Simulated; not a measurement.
Start from InSb in the zinc blende structure (space group F-43m, No. 216; a = 6.450 Å). Axes: x, y, z lie along the cube axes.

The values are results of DFT with LDA, PAW potentials and a 420 eV plane-wave cutoff, scalar-relativistic without spin-orbit coupling, not measurements.

For the base:

* **Shortest interatomic distance**: 2.793 Å
* **Pressure**: 0.0 GPa

Perturbation: tensor shear ε_xy = +1.43 % (engineering shear γ = 0.0286), atoms relaxed at fixed cell.

Problem. Predict the new valley order, energy relative to the base, largest internal atomic displacement, shortest interatomic distance and pressure.

Solution. The valley order (the lowest conduction-band minima on the path, energy above the VBM, named in the base's zone) amounts to Γ 0.01 eV; L along [1-1-1] 0.21 eV; L along [111] 0.45 eV; a point along [001], about 0.9 Å⁻¹ from Γ 0.95 eV; the energy goes up by 2.5 meV/atom; the largest internal atomic displacement comes out as 0.016 Å; the shortest interatomic distance drops by 0.008 Å (2.793 Å → 2.785 Å); the pressure (mean of the normal stresses, compression positive) is still 0.0 GPa.

LDA closes the gap of unstrained InSb, which is really a small-gap semiconductor, and puts the s-like level at Γ below the p-like valence top. The Γ minimum here is therefore a p-like level split off by the shear, not the usual s-like valley. With Sb present, leaving out spin-orbit coupling can also change the band edges. The cells carry an imposed strain or load. Whether these cells are dynamically stable was not tested. All final runs are without spin polarisation.
